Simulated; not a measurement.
Data:

```
CELL_PARAMETERS angstrom
      5.76921     0.00000     0.00000
      0.00000     5.76921     0.00000
      2.88461    -2.88461     5.34403
ATOMIC_POSITIONS crystal
  Se 0.11713 0.86404 0.27969
  Se 0.86404 0.60319 0.72031
  Se 0.60319 0.41565 0.27969
  Se 0.41565 0.11713 0.72031
  Ga 0.25000 0.25000 0.50000
  Ga 0.50000 0.50000 0.00000
  Cd 0.00000 0.00000 0.00000
```

No spin polarisation.

Method: plane-wave PAW DFT at the PBEsol level (unnamed code 420 eV), no SOC. Γ-centred 8×8×8 mesh, Fermi–Dirac width 0.05 eV.

Predict the gap character, electron mass and valence-band top at Γ.


- Gap character = direct at Γ
- Electron mass = 0.18 mₑ along [001], 0.11 mₑ across (at Γ)
- Valence-band top at Γ (three highest levels, from the VBM) = 0.00, 0.00, -0.15 eV

The cells carry an imposed strain or load. Effective masses come from finite differences of ±0.01 Å⁻¹. Whether these cells are dynamically stable was not tested. The cell was made from CdGa$_{2}$Se$_{4}$ (space group I-4, No. 82) by this change: biaxial strain +0.75 %, plane normal [001], relaxed out of plane.
